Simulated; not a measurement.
# KMgF3: strain along the normal

KMgF3 (cubic perovskite, Pm-3m, 13.327 Å³/atom at rest) under an equal strain ε in the (001) plane with the normal axis free, as in a coherent film. PBE in a plane-wave DFT program (PAW, default set), 420 eV, 8×8×8 Γ-centred mesh, Fermi-Dirac smearing 0.05 eV; ions are relaxed within the symmetry of each cell.

Here s stands for strain and y for normal strain.

```csv
strain (%),normal strain (%)
-3.00,?
-1.20,0.80
-0.60,0.40
0.00,0.00
0.60,-0.36
1.20,-0.73
```

### Question
Fit y against s with a straight line, and predict the withheld value at s = -3.00.

### Answer
Means: s 0, y 0.022. About the means, the sum of products is -2.2920 and the sum of squares of s is 3.6000; the slope is their ratio. Least squares gives y = 0.022 - 0.6367·s. Residuals (row less fit): 0.014, -0.004, -0.022, 0.000, 0.012; standard error 0.017 (degrees of freedom: 3). The slope, -0.64 ± 0.01, is the elastic response of the normal axis, −2C12/C11 for this plane. At the withheld row, y = 0.022 - 0.6367 × (-3.0) = 1.932%. The calculation gives 2.13%, 0.198% above the prediction (6.9 % of the range of y in the table). The row lies outside the fitted rows, so this is an extrapolation. From the scatter of the fitted rows alone, a prediction at this place has a standard error of 0.032%, so the miss is 6.2 times that.

One order more, fitted to all 11 runs of the series, follows each within 0.01, so the miss is the next term of a smooth law. The primitive cell can neither tilt nor turn polar against its symmetry, as such crystals can under strain. Rows are the converged runs of the series near zero and its far end; series whose fitted rows scatter by over a few per cent of the range, as at a crossing or softening among them, aren't shown in this form. Most that stay on the fit to the last digits aren't either.
